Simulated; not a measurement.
Start from ZrO2 (space group P4_2/nmc, No. 137; a = 3.5845 Å, c = 5.1787 Å). Axes: x, y, z lie along a, b, c of the conventional cell.

Now apply this change: tensor shear ε_xz = −0.76 % (engineering shear γ = -0.0152), atoms relaxed at fixed cell.

Levels (PAW, earlier PAW set): PBEsol (420 eV, no spin-orbit coupling); r2SCAN (500 eV, scalar-relativistic without spin-orbit coupling); HSE06 (420 eV, no spin-orbit coupling); PBEsol+SOC (420 eV, noncollinear with spin-orbit coupling).

One geometry, relaxed with PBEsol, under each level:

```tsv
level	band gap	lowest conduction level above the VBM at special points	electron mass	pressure
PBEsol	4.01 eV	Γ 4.01 eV; Y₂ 4.41 eV; Z 4.43 eV; D 4.54 eV	2.1 mₑ along z, 0.57 mₑ across (at Γ)	0.7 kbar
r2SCAN	___	___	–	___
HSE06	5.73 eV	Γ 5.73 eV; Y₂ 6.14 eV; Z 6.16 eV	–	–
PBEsol+SOC	4.01 eV	Γ 4.01 eV; Y₂ 4.41 eV; Z 4.43 eV; D 4.54 eV	2.1 mₑ along z, 0.57 mₑ across (at Γ)	0.6 kbar
```

Give the withheld r2SCAN results.


- r2SCAN, band gap: 4.62 eV
- r2SCAN, lowest conduction level above the VBM at special points: Γ 4.62 eV; Y₂ 4.98 eV; Z 5.00 eV; D 5.12 eV
- r2SCAN, pressure: 36.0 kbar

Single points use the geometry relaxed with PBEsol. Their cutoffs differ, which shifts pressures a little. HSE06 was sampled on its mesh, a few special points and the semilocal edge points, so its gap is an upper bound. The spin-orbit shifts are approximate. The cells carry an imposed strain or load. Effective masses come from finite differences of ±0.01 Å⁻¹. Whether these cells are dynamically stable was not tested. This is not the structure that ZrO2 has at room temperature and ambient pressure. Labels are those of the standard path for the cell's own space group.
